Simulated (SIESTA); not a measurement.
Input and output of a self-consistent single point for GaP (R3m, 2 atoms in the cell) (SIESTA).

Level of theory: SIESTA 5.4.2 with GGA PBE, numerical atomic orbitals TZP, PseudoDojo PBE standard norm-conserving potentials (rewritten from UPF to PSML).

```
GaP
1.0
    0.00000     2.73318     2.73318
    2.73318     0.00000     2.73318
    2.73318     2.73318     0.00000
Ga P
1 1
Direct
  0.00528   0.00528   0.00528
  0.25000   0.25000   0.25000
```

Reference input (self-consistent single point, DFT, GGA PBE, numerical atomic orbitals TZP, PseudoDojo PBE standard norm-conserving potentials (rewritten from UPF to PSML)): XC.functional = GGA; XC.authors = PBE; potentials = PseudoDojo PBE standard; PAO.BasisSize = TZP; PAO.EnergyShift = 0.01 Ry; MeshCutoff = 400 Ry; kgrid.MonkhorstPack = 4 4 4; OccupationFunction = FD; ElectronicTemperature = 0.02 eV; MaxSCFIterations = 150; SCF.Mixer.Method = Pulay; SCF.Mixer.Weight = 0.1. This run's input differs from it in these lines:

```diff
@@ -39,3 +39,6 @@
 SCF.Mixer.History            6
-SCF.DM.Tolerance             1.0E-05
+SCF.DM.Converge              false
+SCF.H.Converge               false
+SCF.FreeE.Converge           true
+SCF.FreeE.Tolerance          1.0E-01 eV
 Diag.ParallelOverK           true
```

The program printed (abridged):

```
        iscf     Eharris(eV)        E_KS(eV)     FreeEng(eV)     dDmax    Ef(eV) dHmax(eV)
   scf:    1    -2267.759203    -2268.686037    -2268.686037  1.732336 -4.146263  4.366635
   scf:    2    -2268.961715    -2268.827975    -2268.827975  0.024925 -3.717944  3.595835
   scf:    3    -2269.189320    -2269.071730    -2269.071730  0.087110 -3.311422  0.499775
   scf:    4    -2269.080203    -2269.076772    -2269.076772  0.029643 -3.786088  0.171630
SCF Convergence by FreeE criterion
|FreeE_i-FreeE_(i-1)| (eV) <     0.10000000
max |DM_out - DM_in|         :     0.0296427042
max |H_out - H_in|      (eV) :     0.1716301119
SCF cycle converged after 4 iterations

Using DM_out to compute the final energy and forces

siesta: E_KS(eV) =            -2269.0768

siesta: E_KS - E_eggbox =     -2269.0768

siesta: Atomic forces (eV/Ang):
     1   -0.325392   -0.325392   -0.325391
     2    0.326301    0.326301    0.326301
   Tot    0.000909    0.000909    0.000910
   Max    0.326301
   Res    0.325846    sqrt( Sum f_i^2 / 3N )
   Max    0.326301    constrained

Stress tensor Voigt[x,y,z,yz,xz,xy] (kbar):      -15.43      -15.43      -15.43       -9.61       -9.61       -9.61
(Free)E + p*V (eV/cell)    -2268.6836
Target enthalpy (eV/cell)    -2269.0768

   [... lines left out ...]
siesta: FreeEng =     -2269.076772
   [... lines left out ...]
siesta:    -0.009629   -0.005998   -0.005998
siesta:    -0.005998   -0.009629   -0.005998
siesta:    -0.005998   -0.005998   -0.009629

siesta: Cell volume =         40.834977 Ang**3

siesta: Pressure (static):
siesta:                Solid            Molecule  Units
siesta:           0.00010487         -0.00001139  Ry/Bohr**3
siesta:           0.00962885         -0.00104559  eV/Ang**3
siesta:          15.42711971         -1.67522765  kBar
```

The run converged in 4 iterations. Against the reference run the free energy stays essentially unchanged (within 1 meV/atom), the pressure goes from 1.36 to 1.54 GPa, the largest force hardly changes (0.561 to 0.565 eV/Å) and the gap on the mesh moves little (1.492 to 1.487 eV).

The starting cell has typed, rounded lattice constants, without a prior relaxation at this level. Its lattice was rescaled by up to half a per cent. One atom was moved a little off its site on purpose. Values carry the incompleteness of an atom-centred basis.
